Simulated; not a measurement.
Start from Mg$_{2}$Ge in the anti-fluorite structure (space group Fm-3m, No. 225; a = 6.421 Å).

The change: a negative pressure, −2 GPa.

Levels (PAW): PBE (420 eV, no spin-orbit coupling); HSE06 (420 eV, no spin-orbit coupling); PBE+SOC (420 eV, with spin-orbit coupling).

One geometry, relaxed with PBE, under each level:

Notes on the quantities. hole mass: degenerate bands, along [100].

The valence-band top lists the three highest levels at Γ (Kramers pairs under SOC), from the VBM.

```json
[
 {"level": "PBE", "band gap": "0.20 eV", "lowest conduction level above the VBM at special points": "X 0.20 eV; U 0.68 eV; K 0.68 eV; Γ 0.71 eV", "valence-band top at Γ": "0.00, 0.00, 0.00 eV", "electron mass": "0.55 mₑ along k, 0.19 mₑ across (at X)", "hole mass": "–", "pressure": "-2.00 GPa"},
 {"level": "HSE06", "band gap": "(withheld)", "lowest conduction level above the VBM at special points": "(withheld)", "valence-band top at Γ": "–", "electron mass": "–", "hole mass": "–", "pressure": "–"},
 {"level": "PBE+SOC", "band gap": "0.14 eV", "lowest conduction level above the VBM at special points": "X 0.14 eV; U 0.61 eV; K 0.61 eV; Γ 0.65 eV", "valence-band top at Γ": "0.00, 0.00, -0.19 eV", "electron mass": "0.55 mₑ along k, 0.19 mₑ across (at X)", "hole mass": "0.070, 0.33 mₑ (at Γ)", "pressure": "-2.01 GPa"}
]
```

Question: Give the withheld HSE06 results.

Answer: 
- HSE06, band gap: 0.56 eV
- HSE06, lowest conduction level above the VBM at special points: X 0.56 eV; U 1.09 eV; K 1.09 eV; Γ 1.32 eV

Single points use the geometry relaxed with PBE. HSE06 was sampled on its mesh, a few special points and the semilocal edge points, so its gap is an upper bound. Differences between runs with and without spin-orbit coupling are approximate. Load acts through the strain it causes; cell and atoms are relaxed under it. Effective masses come from finite differences of ±0.01 Å⁻¹. Along k means along the line from Γ to the band edge. No phonon test of stability was made. A zero or small gap of Mg2Ge can be the functional's error rather than a property of the material.
